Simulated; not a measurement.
# A computed series for InN: response to strain

Consider InN in the wurtzite structure (space group P6_3mc, No. 186; a = 3.537 Å, c = 5.714 Å). Axes: x lies along a and z along c of the hexagonal cell.

Strains are applied to the cell and any free atomic positions relax.

Levels (PAW): PBEsol (420 eV, no SOC); r2SCAN (500 eV, no SOC).

Pressures by level, all at the geometries relaxed with PBEsol:

```json
[
 {"case": "base", "PBEsol": "0.0 GPa", "r2SCAN": "–"},
 {"case": "isotropic strain −1.37 %", "PBEsol": "6.2 GPa", "r2SCAN": "7.7 GPa"},
 {"case": "isotropic strain +0.52 %", "PBEsol": "-2.0 GPa", "r2SCAN": "-1.1 GPa"},
 {"case": "strain tensor (xx, yy, zz, yz, xz, xy) = (−1.12, +0.44, +0.81, +0.63, +0.45, +0.25) %", "PBEsol": "-0.2 GPa", "r2SCAN": "0.9 GPa"},
 {"case": "strain tensor (xx, yy, zz, yz, xz, xy) = (+1.51, +0.55, +1.65, +1.40, −0.20, −0.21) %", "PBEsol": "-4.6 GPa", "r2SCAN": "-3.8 GPa"}
]
```

Single points use the geometry relaxed with PBEsol. Their cutoffs differ, which shifts pressures a little. A case with no gap was solved on a k-mesh chosen for an insulator, which is coarse for it. Whether these cells are dynamically stable was not tested. The final runs are not spin-polarised.
